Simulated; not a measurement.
Take SrO in the rock salt structure (space group Fm-3m, No. 225; a = 5.195 Å) as the base.

Level of theory: PBE/PAW, without spin-orbit coupling.

For the base:

- Smallest direct gap = 3.42 eV
- Electron mass = 1.2 mₑ along k, 0.41 mₑ across (at X)
- Volume per atom = 17.52 Å³
- Valley order = X along ⟨100⟩ 3.33 eV; Γ 3.79 eV

It is then changed as follows: a hydrostatic pressure of 0.7 GPa.

Problem. What happens to the smallest direct gap, electron mass, volume per atom and valley order?

Solution. The smallest direct gap stays 3.42 eV; the electron mass goes from 1.2 mₑ along k, 0.41 mₑ across (at X) to 1.2 mₑ along k, 0.40 mₑ across (at X); the volume per atom falls by 0.14 Å³ to 17.38 Å³; the valley order (the lowest conduction-band minima on the path, energy above the VBM, named in the base's zone) goes from X along ⟨100⟩ 3.33 eV; Γ 3.79 eV to X along ⟨100⟩ 3.32 eV; Γ 3.85 eV.

Load acts through the strain it causes; cell and atoms are relaxed under it. Masses are band curvatures over ±0.01 Å⁻¹ around the edge. Along k means along the line from Γ to the band edge. Whether these cells are dynamically stable was not tested.
